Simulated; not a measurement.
Input for (Hf,Ti)O2 alloy cell HfTi7O16 (built from the polar orthorhombic Pca2_1 phase but pre-relaxed out of it: the metal atoms now sit in distorted oxygen octahedra, much as in α-PbO2):

Input:
```yaml
crystal:
  lattice:
    - [5.583516366, 0.007815137, -0.011286689]
    - [0.014832294, 9.318198282, 0.040698753]
    - [-0.008616075, 0.022160249, 4.965304031]
  atoms:
    - { symbol: Ti, position: [0.576907438, 0.369570061, 0.288791789] }
    - { symbol: Ti, position: [0.575230823, 0.877580482, 0.301165642] }
    - { symbol: Ti, position: [0.925193522, 0.3722365, 0.791695525] }
    - { symbol: Ti, position: [0.925001158, 0.87921976, 0.797335693] }
    - { symbol: Ti, position: [0.420098244, 0.124862907, 0.794890276] }
    - { symbol: Ti, position: [0.440610618, 0.624151139, 0.795818715] }
    - { symbol: Ti, position: [0.073663372, 0.124253013, 0.293139684] }
    - { symbol: Hf, position: [0.073353026, 0.624844399, 0.294234697] }
    - { symbol: O, position: [0.859960918, 0.479797925, 0.114023414] }
    - { symbol: O, position: [0.868305263, 0.991050666, 0.127864544] }
    - { symbol: O, position: [0.636761588, 0.491455698, 0.616164919] }
    - { symbol: O, position: [0.622289509, 0.990856275, 0.629005856] }
    - { symbol: O, position: [0.126722122, 0.013523098, 0.626190833] }
    - { symbol: O, position: [0.137185642, 0.506173164, 0.641988527] }
    - { symbol: O, position: [0.368943275, 0.011466761, 0.128717549] }
    - { symbol: O, position: [0.374918385, 0.510690047, 0.123659527] }
    - { symbol: O, position: [0.370099617, 0.238973365, 0.461062542] }
    - { symbol: O, position: [0.374181452, 0.739634101, 0.466997731] }
    - { symbol: O, position: [0.126745297, 0.236705095, -0.036708297] }
    - { symbol: O, position: [0.136172523, 0.744240502, -0.051752426] }
    - { symbol: O, position: [0.622636522, 0.259357143, -0.040445469] }
    - { symbol: O, position: [0.635619433, 0.758944304, -0.026874964] }
    - { symbol: O, position: [0.869511625, 0.259645637, 0.460350574] }
    - { symbol: O, position: [0.85988877, 0.770768001, 0.474683005] }
basis:
  ecutwfc: 420
  ecutrho_ratio: 4
  xc_grid: 2
kpoints:
  mp_grid: { grid: [4, 2, 4] }
hamiltonian:
  xc: pbe
  dispersion: none
  pseudopotentials: { kind: paw }
scf:
  n_extra_bands: 17
  occupations: { method: fermi_dirac, width: 0.01 }
output:
  forces: true
  stress: true
  eigenstates:
    kpoints:
      - [0.0, 0.0, 0.0]
      - [-0.5, 0.0, 0.0]
      - [0.0, 0.0, -0.5]
      - [-0.5, 0.0, -0.5]
    e_range: [-4.0, 6.0]
    localisation: true
relax:
  f_tol: 0.03
  max_steps: 90
  cell: { stress_tol: 0.15 }
```

These are PBE (plane waves to 420 eV, PAW) values and carry that method's errors. Spin–orbit coupling is left out; the runs are not spin-polarised. Its k-point mesh 4×2×4, Fermi–Dirac width 0.01 eV.

**Question.** Write the closing report of this run, without the band table and long remarks, to eight decimals at most.

**Answer.** 
```
SCF converged after 6 iterations
Free energy (F): -42332.184234 eV
Harris-Foulkes:  -42332.184234 eV  (|F-HF|=7.35e-10)
Internal energy: -42332.184234 eV  (E = F + TS)
E sigma→0 (E₀):  -42332.184234 eV
Fermi energy:    10.541803 eV
--- Per-component energies (eV) ---
  E_band       = -1456.016051
  E_kinetic    = 5126.016537
  E_local      = -17744.304214  (includes V_loc(G=0)·N_el)
  E_nonlocal   = -457.496221
  E_hartree    = 7283.418446
  E_xc         = -2169.502260
  E_vxc        = -2634.933035  (∫ρ·V_xc dr)
  E_paw        = -16770.237213  (= ΣΔE_a)
  E_vpaw       = -312.175576  (= ΣTr[D̂ρ^β])
  E_aug_tail   = 0.039863  (compensation charges beyond the density's cutoff)
  E_ewald      = -17600.119171
  E_smearing   = 0.000000  (= −TS)
  E_closure    = 0.000000  (closes the sum)
  Σ components = -42332.184234   (vs F -42332.184234, Δ=0.00e0)
--- Forces (eV/Å), atoms counted from 1 ---
  atom   1  Ti     0.00561413    -0.02321685     0.00059556
  atom   2  Ti     0.00602388     0.02271430    -0.00055582
  atom   3  Ti    -0.00219917    -0.02201434    -0.00941327
  atom   4  Ti    -0.00204700     0.02243658     0.00661853
  atom   5  Ti    -0.00873562    -0.00073918     0.00050125
  atom   6  Ti     0.00933307     0.00037360    -0.00120977
  atom   7  Ti     0.01194899    -0.00058881     0.00070793
  atom   8  Hf    -0.01132875     0.00168057     0.00157734
  atom   9  O     -0.00379167     0.00540440     0.00326758
  atom  10  O     -0.00636234    -0.00952432    -0.00110783
  atom  11  O      0.00313585     0.01249445     0.00358064
  atom  12  O      0.00369151    -0.00881702    -0.00205932
  atom  13  O     -0.00010072    -0.00566347     0.00223531
  atom  14  O      0.00056329     0.00050532    -0.00073941
  atom  15  O      0.00069675    -0.00413145     0.00163647
  atom  16  O     -0.00329696     0.00818071    -0.00132080
  atom  17  O      0.00093315     0.00462329    -0.00156009
  atom  18  O     -0.00306148    -0.00840377     0.00129330
  atom  19  O      0.00066107     0.00568752    -0.00201924
  atom  20  O      0.00041153    -0.00062126     0.00171888
  atom  21  O      0.00385687     0.00883595     0.00110055
  atom  22  O      0.00389607    -0.01193516    -0.00294667
  atom  23  O     -0.00642998     0.00924275     0.00144846
  atom  24  O     -0.00340270    -0.00652066    -0.00335023
  max |Σ_I F_I| component: 9.78e-6 eV/Å
--- Stress (GPa, compression-positive) ---
        0.001651      -0.012510       0.017168
       -0.012510      -0.075018       0.026215
        0.017168       0.026215      -0.022068
  P = ⅓ Tr σ = -0.0318 GPa (-0.318 kbar)
--- Relaxed structure (6 steps of the walk, 6 accepted, 1 SCFs on fresh bases) ---
  F+E_penalty+E_count = -42332.18423393 eV   max|allowed force component| = 2.322e-2 eV/Å   (the final SCF, on the basis selected at the relaxed cell)
  cell:  # Å, volume = 257.5348 Å³
    - [5.60354219, 0.00029987, -0.00147234]
    - [0.00248934, 9.26029127, 0.03739216]
    - [4.91463022e-5, 0.02026769, 4.96313222]
  atoms:
    - { symbol: Ti, position: [0.57424986, 0.37007486, 0.28786799] }
    - { symbol: Ti, position: [0.57420136, 0.87979801, 0.30162664] }
    - { symbol: Ti, position: [0.92701172, 0.37169152, 0.79176881] }
    - { symbol: Ti, position: [0.92705758, 0.87847436, 0.79749743] }
    - { symbol: Ti, position: [0.42103911, 0.12503483, 0.79471679] }
    - { symbol: Ti, position: [0.44438002, 0.62502563, 0.79479863] }
    - { symbol: Ti, position: [0.07071136, 0.12498796, 0.29456716] }
    - { symbol: Hf, position: [0.07210914, 0.62499161, 0.29457292] }
    - { symbol: O, position: [0.85918071, 0.47877594, 0.11196328] }
    - { symbol: O, position: [0.86723675, 0.99110160, 0.12912422] }
    - { symbol: O, position: [0.63680724, 0.49085535, 0.61482525] }
    - { symbol: O, position: [0.62280876, 0.99186478, 0.62909005] }
    - { symbol: O, position: [0.12665928, 0.01327607, 0.62580817] }
    - { symbol: O, position: [0.13848242, 0.50467261, 0.64092094] }
    - { symbol: O, position: [0.36818590, 0.01080869, 0.12780517] }
    - { symbol: O, position: [0.37519961, 0.51030059, 0.12173529] }
    - { symbol: O, position: [0.36817791, 0.23918545, 0.46152887] }
    - { symbol: O, position: [0.37519096, 0.73969822, 0.46761722] }
    - { symbol: O, position: [0.12663547, 0.23670912, -0.03654440] }
    - { symbol: O, position: [0.13858660, 0.74531663, -0.05167692] }
    - { symbol: O, position: [0.62277725, 0.25810031, -0.03967339] }
    - { symbol: O, position: [0.63687826, 0.75909023, -0.02542274] }
    - { symbol: O, position: [0.86721369, 0.25891705, 0.46014315] }
    - { symbol: O, position: [0.85921918, 0.77124863, 0.47733937] }
```

Cost: about 7 core-minutes (a rough figure).
